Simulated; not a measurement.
Take HgSe in the zinc blende structure (space group F-43m, No. 216) as the base.

```yaml
crystal:
  lattice:
    - [0.00000, 3.03148, 3.03148]
    - [3.03148, 0.00000, 3.03148]
    - [3.03148, 3.03148, 0.00000]
  atoms:
    - { symbol: Hg, position: [0.00000, 0.00000, 0.00000] }
    - { symbol: Se, position: [0.25000, 0.25000, 0.25000] }
```

Cartesian axes are those of the cell as printed.

Computed with LDA, no SOC.

Strains are applied to the cell and any free atomic positions relax.

One change was made to it. Results:

The energy goes up by 0.6 meV/atom; the band gap stays zero; the pressure (mean of the normal stresses, compression positive) goes from zero to -0.6 GPa; the shortest interatomic distance rises by 0.009 Å, from 2.625 Å to 2.634 Å.

What was done to the base?
(A) uniaxial strain ε_zz = +2.50 %
(B) uniaxial strain ε_zz = −1.50 %
(C) uniaxial strain ε_zz = +1.00 %
(D) uniaxial strain ε_zz = +3.00 %
(E) uniaxial strain ε_zz = −2.50 %

C, uniaxial strain ε_zz = +1.00 %. For comparison, the pressure in the other runs: uniaxial strain ε_zz = −2.50 % gives 1.6 GPa; uniaxial strain ε_zz = −1.50 % gives 0.9 GPa; uniaxial strain ε_zz = +3.00 % gives -1.6 GPa; uniaxial strain ε_zz = +2.50 % gives -1.4 GPa.

A case with no gap was solved on a k-mesh chosen for an insulator, which is coarse for it. Spin-orbit coupling, missing from the scalar runs, can matter with Hg. Stability against distortions was not tested. The final runs are not spin-polarised. Gaps under 0.05 eV, about the width of the smearing, are given as zero. The zero or small gap of HgSe can change with the level of theory.
